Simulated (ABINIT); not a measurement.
## A self-consistent single point of Bi (R-3m, 2 atoms in the cell) with ABINIT

Level of theory: PBE, norm-conserving pseudopotentials (PseudoDojo nc-sr-05 PBE standard) (plane waves; ABINIT 10.0.3).

The input file:

```
# Bi, PseudoDojo nc-sr-05 PBE standard
pp_dirpath "./"
pseudos "Bi.upf"
acell 8.8710018195 8.8710018195 8.8710018195
rprim
         0.8776532506   -0.4792961212    0.0000000514
         0.8776532506    0.4792961212    0.0000000514
         0.6159043057    0.0000000000    0.7878209734
natom 2
ntypat 1
znucl 83
typat 1 1
xcart
         4.9221935994    0.0000000000    1.6353703548
        16.1128217827    0.0000000000    5.3533918451
ecut 33
occopt 6
tsmear 0.00183747
nband 21
kptopt 1
ngkpt 6 6 6
nshiftk 1
shiftk 0 0 0
nstep 100
toldfe 1.0e-09
prtwf 0
prtden 0
enunit 2
```

Log, with long lists cut:

```
 Symmetries : space group R-3 m (#166); Bravais hR (rhombohedral)

 -outvars: echo values of preprocessed input variables --------
            acell      8.8710018195E+00  8.8710018195E+00  8.8710018195E+00 Bohr
             ecut      3.30000000E+01 Hartree
           enunit           2
              ixc     -101130
         kptrlatt        6    0    0      0    6    0      0    0    6
          kptrlen      5.10220412E+01
            natom           2
            nband          21
            ngfft          48      48      48
             nkpt          32
            nstep         100
             nsym          12
           ntypat           1
           occopt           6
            rprim      8.7765325060E-01 -4.7929612120E-01  5.1400000000E-08
                       8.7765325060E-01  4.7929612120E-01  5.1400000000E-08
                       6.1590430570E-01  0.0000000000E+00  7.8782097340E-01
          spgroup         166
           toldfe      1.00000000E-09 Hartree
           tsmear      1.83747000E-03 Hartree
            typat      1  1
             xred      2.3400000001E-01  2.3400000001E-01  2.3399999997E-01
                       7.6600000000E-01  7.6600000000E-01  7.6599999996E-01
            znucl       83.00000

== DATASET  1 ==================================================================

 Real(R)+Recip(G) space primitive vectors, cartesian coordinates (Bohr,Bohr^-1):
 R(1)=  7.7856636 -4.2518368  0.0000005  G(1)=  0.0642206 -0.1175962 -0.0502065
 R(2)=  7.7856636  4.2518368  0.0000005  G(2)=  0.0642206  0.1175962 -0.0502065
 R(3)=  5.4636882  0.0000000  6.9887613  G(3)= -0.0000000  0.0000000  0.1430869
 Unit cell volume ucvol=  4.6270309E+02 bohr^3
 Angles (23,13,12)=  5.72788813E+01  5.72788813E+01  5.72788813E+01 degrees

 getcut: wavevector=  0.0000  0.0000  0.0000  ngfft=  48  48  48
         ecut(hartree)=     33.000   => boxcut(ratio)=   2.09241

12 -101130 3 -1 1484                          pspcod,pspxc,lmax,lloc,mmax
     nproj     3     2     2     1

   2.59468609E+03                                ecore*ucvol(ha*bohr**3)

_setup2: Arith. and geom. avg. npw (full set) are    4188.616    4188.600

--- !BeginCycle
solver: {iscf: 7, nstep: 100, nline: 4, wfoptalg: 0, }
tolerances: {toldfe: 1.00E-09, }
...

     iter   Etot(hartree)      deltaE(h)  residm     vres2
 ETOT  1  -163.35177760917    -1.634E+02 5.171E-01 1.654E+00
 ETOT  2  -163.60041609298    -2.486E-01 1.924E-02 2.147E+00
 ETOT  3  -163.60066516810    -2.491E-04 1.311E-03 3.297E-01
 ETOT  4  -163.60069173965    -2.657E-05 5.508E-04 4.207E-02
 ETOT  5  -163.60069605393    -4.314E-06 4.019E-04 4.625E-03
 ETOT  6  -163.60069653634    -4.824E-07 1.730E-04 5.927E-05
 ETOT  7  -163.60069654116    -4.818E-09 3.759E-04 2.384E-06
 ETOT  8  -163.60069654141    -2.530E-10 4.515E-04 2.621E-08
 ETOT  9  -163.60069654141    -3.240E-12 8.193E-04 6.419E-10

 At SCF step    9, etot is converged :
  for the second time, diff in etot=  3.240E-12 < toldfe=  1.000E-09

 Cartesian components of stress tensor (hartree/bohr^3)
  sigma(1 1)= -1.10420409E-04  sigma(3 2)=  0.00000000E+00
  sigma(2 2)= -1.14174210E-04  sigma(3 1)=  1.24717944E-06
  sigma(3 3)= -1.13759840E-04  sigma(2 1)=  0.00000000E+00

 ----iterations are completed or convergence reached----

 reduced coordinates (array xred) for    2 atoms
       0.234000000008      0.234000000008      0.233999999969
       0.765999999997      0.765999999997      0.765999999958
 cartesian forces (eV/Angstrom) at end:
    1      0.22045574419970    -0.00000000000000     0.07324514598435
    2     -0.22045574419970    -0.00000000000000    -0.07324514598435
 frms,max,avg= 1.3412132E-01 2.2045574E-01   0.000E+00  0.000E+00  0.000E+00 e/A
 length scales=  8.871001819500  8.871001819500  8.871001819500 bohr
              =  4.694331980240  4.694331980240  4.694331980240 angstroms
 Fermi (or HOMO) energy (hartree) =   0.18688   Average Vxc (hartree)=  -0.36509
 Eigenvalues (hartree) for nkpt=  32  k points:
 kpt#   1, nband= 21, wtk=  0.00463, kpt=  0.0000  0.0000  0.0000 (reduced coord)
  -0.65486   -0.65486   -0.64891   -0.64891   -0.64824   -0.64148   -0.64104   -0.64104
  -0.63611   -0.63611   -0.29731   -0.07996    0.13422    0.14448    0.14448    0.28399
   0.30158    0.30158    0.39825    0.40340    0.40341
      occupation numbers for kpt#   1
   2.00000    2.00000    2.00000    2.00000    2.00000    2.00000    2.00000    2.00000
   2.00000    2.00000    2.00000    2.00000    2.00000    2.00000    2.00000    0.00000
   0.00000    0.00000    0.00000    0.00000    0.00000
 prteigrs : prtvol=0 or 1, do not print more k-points.

 Fermi (or HOMO) energy (eV) =   5.08513   Average Vxc (eV)=  -9.93453
 Eigenvalues (   eV  ) for nkpt=  32  k points:
 kpt#   1, nband= 21, wtk=  0.00463, kpt=  0.0000  0.0000  0.0000 (reduced coord)
 -17.81971  -17.81971  -17.65777  -17.65777  -17.63947  -17.45568  -17.44352  -17.44352
 -17.30956  -17.30956   -8.09027   -2.17575    3.65222    3.93157    3.93157    7.72774
   8.20647    8.20647   10.83687   10.97711   10.97729
 prteigrs : prtvol=0 or 1, do not print more k-points.

--- !EnergyTerms
comment             : Components of total free energy in Hartree
kinetic             :  7.81990920733267E+01
hartree             :  3.48863069062069E+01
xc                  : -4.28394439835090E+01
Ewald energy        : -1.03439160445522E+02
psp_core            :  5.60766969866453E+00
local_psp           : -1.05286548964923E+02
non_local_psp       : -3.07285995552173E+01
internal            : -1.63600684270974E+02
'-kT*entropy'       : -1.22704409217150E-05
total_energy        : -1.63600696541415E+02
total_energy_eV     : -4.45180135335181E+03
band_energy         : -1.30692757989284E+01
...

-Cartesian components of stress tensor (GPa)         [Pressure=  3.3182E+00 GPa]
- sigma(1 1)= -3.24868004E+00  sigma(3 2)=  0.00000000E+00
- sigma(2 2)= -3.35912066E+00  sigma(3 1)=  3.66932799E-02
- sigma(3 3)= -3.34692947E+00  sigma(2 1)=  0.00000000E+00

 Calculation completed.
```

The run converged in 9 iterations.

The starting cell has typed, rounded lattice constants, without a prior relaxation at this level. Its lattice was rescaled by a random factor within 2.5 % of one. With a pressure of about 3 GPa the cell is away from its equilibrium volume at this level.

Cost on one core of a shared machine: roughly 2 min.
